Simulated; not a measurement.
A 80-atom cell of F on the Br site in orthorhombic CsPbBr3, charge 0, off equilibrium (a step of a relaxation). All values below come from PBE, PAW (plane waves to 420 eV). 1×2×1 shifted k-points, no spin polarisation. The relaxation began from host sites, with small random moves.

```
80
Lattice="17.062 0.000 0.000 0.000 11.893 0.000 0.000 0.000 16.525" Properties=species:S:1:pos:R:3 pbc="T T T"
Cs     0.496     2.971     8.138
Cs     3.813     8.933     4.030
Cs     4.772     2.981     4.263
Cs     8.026     8.928     0.128
Pb    -0.003    -0.008     4.128
Pb    -0.012     5.898     4.164
Pb     4.268    -0.008     0.003
Pb     4.216     5.941    -0.033
Br     0.102     8.913     4.712
F      1.784     6.445     1.669
Br     1.742    11.437     1.675
Br     2.517     0.448     5.792
Br     2.517     5.491     5.807
Br     4.165     2.977     0.578
Br     4.371     8.928     7.684
Br     6.018     6.399     2.458
Br     6.015    11.433     2.463
Br     6.782     0.445     6.598
Br     6.786     5.503     6.590
Br     8.422     2.965     3.549
Cs     0.508     2.980    16.399
Cs     3.770     8.915    12.264
Cs     4.776     2.974    12.528
Cs     8.036     8.922     8.397
Pb    -0.004     0.007    12.391
Pb     0.008     5.942    12.395
Pb     4.271    -0.007     8.263
Pb     4.258     5.943     8.259
Br     0.113     8.926    12.974
Br     1.750     6.391     9.931
Br     1.745    11.435     9.937
Br     2.512     0.450    14.066
Br     2.527     5.499    14.058
Br     4.163     2.978     8.851
Br     4.371     8.915    15.950
Br     6.016     6.401    10.719
Br     6.017    11.446    10.721
Br     6.782     0.447    14.851
Br     6.787     5.501    14.863
Br     8.427     2.967    11.806
Cs     9.039     2.981     8.134
Cs    12.301     8.922     4.005
Cs    13.296     2.973     4.253
Cs    16.511     8.955     0.123
Pb     8.528     0.003     4.123
Pb     8.532     5.938     4.128
Pb    12.801     0.003     0.007
Pb    12.797     5.947    -0.009
Br     8.638     8.913     4.720
Br    10.273     6.391     1.672
Br    10.281    11.445     1.675
Br    11.059     0.456     5.800
Br    11.054     5.489     5.806
Br    12.695     2.969     0.578
Br    12.903     8.925     7.672
Br    14.539     6.393     2.457
Br    14.549    11.438     2.459
Br    15.323     0.449     6.590
Br    15.325     5.497     6.598
Br    16.959     2.979     3.543
Cs     9.034     2.976    16.403
Cs    12.300     8.919    12.270
Cs    13.299     2.973    12.515
Cs    16.562     8.912     8.395
Pb     8.529    -0.009    12.394
Pb     8.533     5.942    12.387
Pb    12.802    -0.004     8.257
Pb    12.793     5.952     8.257
Br     8.636     8.915    12.984
Br    10.277     6.401     9.940
Br    10.279    11.447     9.925
Br    11.052     0.457    14.055
Br    11.050     5.493    14.053
Br    12.682     2.973     8.840
Br    12.911     8.926    15.942
Br    14.550     6.395    10.726
Br    14.547    11.436    10.720
Br    15.314     0.458    14.851
Br    15.324     5.498    14.861
Br    16.948     2.978    11.807
```

Task: Which atoms (counted from 1) feel the largest forces, and how much energy is released by the end of this relaxation?

Result: 
```json
[
 {"atom": "Pb8", "Fx": "-0.51", "Fy": "0.18", "Fz": "0.56", "size (eV/Å)": "0.78"},
 {"atom": "Pb6", "Fx": "0.36", "Fy": "0.27", "Fz": "-0.55", "size (eV/Å)": "0.71"},
 {"atom": "Cs44", "Fx": "0.21", "Fy": "-0.18", "Fz": "0.12", "size (eV/Å)": "0.31"},
 {"atom": "F10", "Fx": "0.18", "Fy": "-0.16", "Fz": "0.02", "size (eV/Å)": "0.25"},
 {"atom": "Cs2", "Fx": "-0.11", "Fy": "-0.10", "Fz": "-0.10", "size (eV/Å)": "0.17"}
]
```
Relaxation lowers the energy by 0.73 eV.
